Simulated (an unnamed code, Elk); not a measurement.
An Elk input for a self-consistent single point of Sr₃P₂ (Pm-3m, 5 atoms in the cell) (DFT, LDA (PW92), all-electron FP-LAPW, Elk's shipped species files, APW+lo basis with extra local orbitals):

```
tasks
  0

rgkmax
  8.0

gmaxvr
  16.0

nxlo
  2

lorbcnd
  .true.

lmaxi
  3

swidth
  0.00499791

maxscl
  100

avec
   10.7147471266    0.0000000000    0.0000000000
    0.0000000000   10.7147471266    0.0000000000
    0.0000000000    0.0000000000   10.7147471266

sppath
  'species/'

atoms
  2
  'Sr.in'
  3
  0.0000000000  0.5000000000  0.5000000000    0.0 0.0 0.0
  0.5000000000  0.0000000000  0.5000000000    0.0 0.0 0.0
  0.5000000000  0.5000000000  0.0000000000    0.0 0.0 0.0
  'P.in'
  2
  0.0000000000  0.0000000000  0.0000000000    0.0 0.0 0.0
  0.5000000000  0.5000000000  0.5000000000    0.0 0.0 0.0

ngridk
  6 6 6
```

### Question
Write the same calculation as an input for the unnamed code.

### Answer
This is the input that was run; spellings and numerical settings could be chosen otherwise.

Unnamed-code input:
```yaml
# Sr3P2
crystal:
  lattice:
    - [5.670000, 0.000000, 0.000000]
    - [0.000000, 5.670000, 0.000000]
    - [0.000000, 0.000000, 5.670000]
  atoms:
    - { symbol: Sr, position: [0.000000, 0.500000, 0.500000] }
    - { symbol: Sr, position: [0.500000, 0.000000, 0.500000] }
    - { symbol: Sr, position: [0.500000, 0.500000, 0.000000] }
    - { symbol: P, position: [0.000000, 0.000000, 0.000000] }
    - { symbol: P, position: [0.500000, 0.500000, 0.500000] }
kpoints:
  mp_grid: { grid: [6, 6, 6] }
hamiltonian:
  xc: lda
  pseudopotentials: { paw: { folder: ./paw }, kind: paw }
scf:
  occupations: { method: fermi_dirac, width: 0.136 eV }
output:
  forces: true
  eigenvalues: true
  stress: true
```

Basis settings and potentials, where a program has them, do not carry over. This input uses DFT, LDA (PW92), plane waves, PAW files made with PBE. LDA parametrisations can differ slightly between programs.

The starting cell comes from a database of computed structures (which also holds hypothetical and non-ambient phases and stackings), without a prior relaxation at this level.
